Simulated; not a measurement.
A bare Au wire along [110], 9 atoms a period, relaxed period 2.760 Å, atoms relaxed at each strain.

```tsv
strain	energy (meV a period)	axial force (nN)
-0.015	+27.6	-2.25
+0.015	+25.0	+1.82
```

All values below come from PBE (plane waves to 420 eV, PAW). Mesh 1×1×22. No spin polarisation. It repeats along c; a and b span vacuum. An idealised model, cut from the bulk lattice. Symmetry and one short period hold its shape; lower forms weren't sought. Values not marked SOC lack spin–orbit coupling. Buckling under compression is shut out by symmetry and the short period. Energies are free energies at a Fermi–Dirac width of 0.05 eV, from the unstrained cell.

Largest distance between nuclei across the axis 7.8 Å.

Question: Work out the axial stiffness dF/dε in two ways, and what it means for a modulus.

Answer: From the forces: (+1.82 − (-2.25))/0.030 = 136 nN. From the energies: (E₊ + E₋)/(ε² c) = 0.0526 eV/(0.015² × 2.760 Å) = 84.7 eV/Å = 136 nN. The two agree to within 1 %. A modulus needs an area, which is a convention at this size: a disc as wide as the nuclei (7.8 Å) gives 285 GPa, one 2.5 Å wider 163 GPa.
